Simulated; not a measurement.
A structure of Pb-slab on HfS2 (a run towards one local minimum of the spacing) (HfS2 octahedral (1T); the planes next to the gap being S below and Pb above; layers strained to one cell) off equilibrium:

```
CELL_PARAMETERS angstrom
      3.61773     0.00000     0.00000
     -1.80887     3.13305     0.00000
      0.00000     0.00000    32.39100
ATOMIC_POSITIONS crystal
  S  0.66667 0.33333 0.27785
  Hf 0.00000 0.00000 0.32262
  S  0.33333 0.66667 0.36739
  Pb 0.66667 0.33333 0.45692
  Pb 0.33333 0.66667 0.54533
  Pb 0.00000 0.00000 0.63373
  Pb 0.66667 0.33333 0.72214
```

All values below come from PBE (plane waves to 420 eV, PAW). Spin–orbit coupling is left out. Its k-point mesh 15×15×1, Fermi–Dirac width 0.05 eV. A dipole correction is on.

Q: What forces act on the atoms (eV/Å, in the order given)?

A: 
```json
[
 {"atom": "S1", "Fx": "0.000", "Fy": "0.000", "Fz": "-0.048"},
 {"atom": "Hf2", "Fx": "0.000", "Fy": "0.000", "Fz": "-0.588"},
 {"atom": "S3", "Fx": "0.000", "Fy": "0.000", "Fz": "0.436"},
 {"atom": "Pb4", "Fx": "0.000", "Fy": "0.000", "Fz": "0.288"},
 {"atom": "Pb5", "Fx": "0.000", "Fy": "0.000", "Fz": "-0.134"},
 {"atom": "Pb6", "Fx": "0.000", "Fy": "0.000", "Fz": "0.188"},
 {"atom": "Pb7", "Fx": "0.000", "Fy": "0.000", "Fz": "-0.142"}
]
```
